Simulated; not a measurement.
Starting geometry of a relaxation of a model of amorphous In16Ga8O36. The glass was made by molecular dynamics with a machine-learned potential (CHGNet), and this run continues from an earlier one, so the changes below don't measure that potential's error. It is a model cell: composition and starting density were chosen by hand, and all elements were melted together.

```xyz
60
Lattice="9.3886 0.0000 0.0000 0.0000 9.3886 0.0000 0.0000 0.0000 9.3886" Properties=species:S:1:pos:R:3 pbc="T T T"
In     5.1780     5.0126     5.9439
In     3.6793     8.2047     7.7456
In     6.7426     8.2232     5.7225
In     4.2868     1.3262     4.6937
In     7.8450     5.1021     8.5115
In     1.7579     5.1417     7.5892
In     0.8509     0.2779     6.3990
In     0.6947     5.4880     2.0234
In     7.4636     8.9987     8.7830
In     4.1305     7.1576     3.3687
In     0.4858     2.4790     9.3442
In     4.7174     5.4353     0.2788
In     6.5940     3.9694     3.0623
In     3.5052     1.2752     1.6047
In     0.6713     2.2225     3.7272
In     7.3889     2.1888     6.1595
Ga     6.2258     2.5066     0.0736
Ga     1.2880     8.4942     0.1805
Ga     2.8344     4.4878     4.1303
Ga     8.7771     5.3377     5.0950
Ga     6.8111     0.9640     2.7664
Ga     7.1512     7.0334     1.8063
Ga     9.2912     8.2316     3.4316
Ga     3.6198     2.2396     7.5307
O      5.0451     2.7246     6.3511
O      3.0094     5.1448     5.8881
O      1.5988     2.2177     1.7214
O      8.0593     2.3636     2.8908
O      7.9930     5.6288     2.6658
O      6.3425     4.1948     0.8941
O      0.3666     4.6389     0.1341
O      8.0948     0.0730     6.8233
O      7.2161     4.2256     5.1999
O      6.5900     0.8632     0.8180
O      1.4579     8.0136     7.6412
O      9.2050     5.3468     6.8990
O      5.8723     5.3739     7.8672
O      4.8281     4.8889     3.8371
O      0.0677     2.1919     5.8021
O      3.1251     6.2855     8.7207
O      5.7171     8.5455     7.6325
O      3.7957     9.2227     3.2303
O      2.7305     5.6669     2.6142
O      3.0326     9.1032     0.2450
O      1.9927     3.0333     7.9124
O      4.9595     7.2214     5.3417
O      0.8999     0.0836     4.2650
O      8.5241     7.2117     4.8847
O      3.1531     0.6567     6.5629
O      4.3896     2.3695     9.2172
O      0.7607     7.6368     1.8245
O      7.7122     2.8334     8.2909
O      2.7402     2.6555     4.1897
O      0.0256     0.4424     9.2883
O      5.2378     2.1287     2.7615
O      7.6046     8.6267     2.7071
O      0.7097     4.5381     4.0039
O      7.8397     7.0386     0.0767
O      6.4108     0.7514     4.7499
O      5.3254     6.9306     1.6294
```

These are PBE, scalar-relativistic without spin-orbit coupling (plane waves to 420 eV, PAW) values and carry that method's errors. Sampling: the zone centre alone; Fermi-Dirac width 0.02 eV; no spin polarisation. The cell may change its volume, not its shape.

Bonds are counted up to In-In 3.12 Å, In-Ga 2.90 Å, In-O 2.68 Å, Ga-Ga 2.68 Å, Ga-O 2.28 Å, O-O 1.58 Å. Two cations that share two anions don't count as bonded, nor two that share one unless they lie closer than In-In 3.04 Å, In-Ga 2.82 Å, Ga-Ga 2.61 Å.

### Question
What does the relaxation do?

### Answer
The energy falls by 4 meV/atom in 7 steps, and the largest force component goes from 0.39 to 0.009 eV/Å. Self-consistency was reached. The volume changes by +0.1 %, to 828.1 Å³ (the energy change holds a step of up to some meV/atom where a fresh plane-wave basis is taken at the new cell). Stress components of up to 2.1 GPa stay. Mean coordination at one set of cut-offs (metal atoms count anions alone where O, N, F or Cl are present): In 5.31 to 5.31, Ga 4.25 to 4.25, O 3.31 to 3.31.

### Question
Which 12 atoms move most, and how (Å, apart from the cell's own change and a common shift)?

### Answer

| atom | dx | dy | dz |
|---|---|---|---|
| O46 | 0.23 | -0.11 | -0.20 |
| In2 | -0.02 | 0.07 | 0.19 |
| O44 | -0.07 | 0.10 | 0.11 |
| O50 | -0.04 | 0.15 | 0.05 |
| In14 | 0.00 | 0.06 | 0.12 |
| Ga18 | -0.08 | 0.08 | 0.08 |
| O35 | -0.01 | 0.04 | 0.12 |
| O54 | -0.09 | 0.06 | 0.06 |
| O38 | -0.01 | -0.12 | -0.02 |
| O34 | -0.11 | -0.03 | -0.03 |
| O56 | -0.09 | -0.05 | 0.05 |
| O41 | -0.06 | 0.07 | -0.04 |
